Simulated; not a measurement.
# ZrSe2: energy against strain

ZrSe2 (1T layered, P-3m1, 22.586 Å³/atom and stress up to 0.01 GPa in the relaxed cell, c along z) under a strain ε along c (axis z), the other axes held. PBEsol-D3(BJ) in a plane-wave DFT program (PAW, default set), 420 eV, 18×18×10 Γ-centred mesh, Fermi-Dirac smearing 0.10 eV; ions are relaxed, or left where forces stay under 0.02 eV/Å, within the symmetry of each cell. Against the start cell, which lies near the measured one, the relaxed cell differs by -10.3 % in volume and -4.9 % in c; the values below rest on it.

Here s stands for strain and y for E less E0.

```
strain (%)  E less E0 (meV/atom)
----------  --------------------
-3.00                          ?
-1.50                       1.45
-1.00                       0.63
-0.50                       0.16
0.00                        0.00
0.50                        0.13
1.00                        0.52
1.50                        1.17
```

Taking a parabola for y over the 7 complete rows: Least squares gives y = -0.002 - 0.0779·s + 0.5824·s². Residuals (row less fit): 0.025, -0.028, -0.023, 0.002, 0.025, 0.017, -0.022; standard error 0.029 (degrees of freedom: 4). Twice the quadratic coefficient over the volume, 2 × 0.5824 meV × 10⁴ × 0.1602 / 22.586 Å³, is the elastic constant C33 = 83 ± 2 GPa (± standard error of the fit, which holds the terms cut off).

Q: What does the fit predict for y at s = -3.00, and how far is the calculated value from it?

A: y = -0.002 - 0.0779 × (-3.0) + 0.5824 × (-3.0)² = 5.473 meV/atom. The calculation gives 6.16 meV/atom, 0.687 meV/atom above the prediction (11.2 % of the range of y in the table). The row lies outside the fitted rows, so this is an extrapolation. From the scatter of the fitted rows alone, a prediction at this place has a standard error of 0.110 meV/atom, so the miss is 6.2 times that.

A polynomial of degree 3 through the 12 other runs of the series gives 6.14 there, so most of the miss is curvature that the fit leaves out. This level leaves no gap over 0.05 eV at strain -3.00, -1.50, -1.00, -0.50, 0.00, 0.50, 1.00, 1.50 %. Rows are the converged runs of the series near zero and its far end; series whose fitted rows scatter by over a few per cent of the range, as at a crossing or softening among them, aren't shown in this form, nor equations of state whose B0' disagrees with the runs' pressures. Most that stay on the fit to the last digits aren't either.
